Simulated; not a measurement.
What biaxial strain +0.74 %, plane normal [001], relaxed out of plane does to SnSe

The parent structure is SnSe in the GeS type structure (space group Pnma, No. 62; a = 11.493 Å, b = 4.169 Å, c = 4.385 Å; layered, stacked along the Cartesian x axis). Axes: x, y, z lie along a, b, c of the conventional cell.

Modification: tensile biaxial strain of 0.74 % in the plane normal to [001], as in epitaxy on a mismatched substrate; the out-of-plane cell vector and the atoms relax.

Calculations: PBE-D3(BJ), no SOC. Γ-centred 8×3×8 mesh (3 along the long stacking axis), Fermi–Dirac width 0.05 eV, for the changed cell.

```json
[
 {"quantity": "space group", "base": "Pnma (No. 62)", "changed": "Pnma (No. 62)", "shift": "–"},
 {"quantity": "shortest interatomic distance", "base": "5.227 bohr", "changed": "5.227 bohr", "shift": "0.000 bohr"},
 {"quantity": "pressure (mean of the normal stresses, compression positive)", "base": "0.00 GPa", "changed": "-0.27 GPa", "shift": "-0.27 GPa"},
 {"quantity": "band gap (an upper bound: an edge found on the path is not a true extremum; both cells)", "base": "0.46 eV", "changed": "0.50 eV", "shift": "+0.04 eV"},
 {"quantity": "out-of-plane strain", "base": "–", "changed": "-0.84 %", "shift": "–"},
 {"quantity": "mean in-plane stress (compression positive)", "base": "–", "changed": "-0.4 GPa", "shift": "–"}
]
```

Final structure (turned so that z lies along the plane normal):

```yaml
crystal:
  lattice:
    - [4.19982, 0.00000, 0.00000]
    - [0.00000, 11.57824, 0.00000]
    - [0.00000, 0.00000, 4.34748]
  atoms:
    - { symbol: Sn, position: [0.25000, 0.88087, 0.09027] }
    - { symbol: Sn, position: [0.75000, 0.61913, 0.59027] }
    - { symbol: Sn, position: [0.75000, 0.11913, 0.90973] }
    - { symbol: Sn, position: [0.25000, 0.38087, 0.40973] }
    - { symbol: Se, position: [0.25000, 0.14335, 0.47786] }
    - { symbol: Se, position: [0.75000, 0.35665, 0.97786] }
    - { symbol: Se, position: [0.75000, 0.85665, 0.52214] }
    - { symbol: Se, position: [0.25000, 0.64335, 0.02214] }
```

Cost of the whole job for the changed cell (relaxation, final SCF and bands): around 3 core-minutes (rough).

Stability against distortions was not tested. The program warned that a D3 coordination switch lies within reach, so dispersion energies are less smooth here.
